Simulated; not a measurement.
The parent structure is BeSe in the zinc blende structure (space group F-43m, No. 216).

```
BeSe
1.0
    0.00000     2.58878     2.58878
    2.58878     0.00000     2.58878
    2.58878     2.58878     0.00000
Be Se
1 1
Cartesian
  0.00000   0.00000   0.00000
  1.29439   1.29439   1.29439
```

Cartesian axes are those of the cell as printed.

Method: PBE (PAW; 420 eV plane waves; without spin-orbit coupling).

Before the change:

* **Valence-band top at Γ**: 0.00, 0.00, 0.00 eV
* **Smallest direct gap**: 4.22 eV

The change: tensor shear ε_xy = +1.14 % (engineering shear γ = 0.0228), atoms relaxed at fixed cell.

### Question
What does the calculation give for the valence-band top at Γ after the change?

### Answer
The valence-band top at Γ (three highest levels, from the VBM) goes from 0.00, 0.00, 0.00 eV to 0.00, -0.09, -0.16 eV.

### Question
Predict the new smallest direct gap.

### Answer
The smallest direct gap falls by 0.128 eV, from 4.22 eV to 4.10 eV.

The cells carry an imposed strain or load. Gaps are read on the SCF mesh and a high-symmetry path. Whether these cells are dynamically stable was not tested.
